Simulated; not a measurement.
O on the 1x1 (111) surface of fcc Au (the real clean face reconstructs), one in a 2x2 cell, energies for each (29.9 Å²). Energies are against ½ O2(g), without zero-point or thermal terms; each row is named by its start.

All values below come from PBE (plane waves to 420 eV, PAW).

Set-up: 17 atoms, 7.2 Å thick at the start under the adsorbate (thin: gaps and levels are the slab's own); mesh 6x6x1; 0.1 eV smearing; dipole correction on; 8 atoms held, the rest relaxed; each run with such symmetry as its start has; spin-polarised, no spin-orbit, no U, no dispersion correction.

A negative adsorption energy means that the adsorbate is more stable on the surface than in its reference. Heights count from the host atoms within 0.3 Å of the top one.

```json
[
 {"starting site": "top Au", "E_ads (eV)": "1.35", "height (Å)": "2.02", "nearest host atom (Å)": "Au 1.93", "bonded to": "Au", "Δ work function (eV)": "1.70", "lateral drift (Å)": "0.0", "moment (μB)": "0.8"},
 {"starting site": "hollow Au-Au-Au over Au at depth 2.4 Å", "E_ads (eV)": "___", "height (Å)": "1.19", "nearest host atom (Å)": "Au 2.13", "bonded to": "3 Au", "Δ work function (eV)": "0.71", "lateral drift (Å)": "0.0", "moment (μB)": "0.0"},
 {"starting site": "hollow Au-Au-Au over Au at depth 4.8 Å", "E_ads (eV)": "-0.03", "height (Å)": "1.17", "nearest host atom (Å)": "Au 2.11", "bonded to": "3 Au", "Δ work function (eV)": "0.61", "lateral drift (Å)": "0.0", "moment (μB)": "0.0"},
 {"starting site": "bridge Au-Au (span 2.9 Å)", "E_ads (eV)": "-0.03", "height (Å)": "1.17", "nearest host atom (Å)": "Au 2.11", "bonded to": "3 Au", "Δ work function (eV)": "0.61", "lateral drift (Å)": "0.8", "moment (μB)": "0.0"}
]
```

Task: Fill in the missing entries.

Result: 
- hollow Au-Au-Au over Au at depth 2.4 Å, E_ads (eV): 0.24
